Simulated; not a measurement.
Base system: Pd in the fcc (Cu type) structure (space group Fm-3m, No. 225; relaxed with 0.1 eV smearing).

```
Pd
1.0
    0.00000     1.97275     1.97275
    1.97275     0.00000     1.97275
    1.97275     1.97275     0.00000
Pd
1
Cartesian
  0.00000   0.00000   0.00000
```

Cartesian axes are those of the cell as printed.

All numbers come from PBE (PAW, no spin-orbit coupling).

For the base:

```
Quantity                        Result
-----------------------------  -------
Shortest interatomic distance  2.790 Å
Pressure                       0.0 GPa
```

It is then changed as follows: tensor shear ε_xy = +1.71 % (engineering shear γ = 0.0342), atoms relaxed at fixed cell.

Question: Estimate the effect on the shortest interatomic distance.

Answer: The shortest interatomic distance drops by 0.048 Å, from 2.790 Å to 2.742 Å.

Question: Predict the new pressure.

Answer: The pressure (mean of the normal stresses, compression positive) goes from zero to 0.2 GPa.

The cells carry an imposed strain or load. Whether these cells are dynamically stable was not tested. The final runs are not spin-polarised.
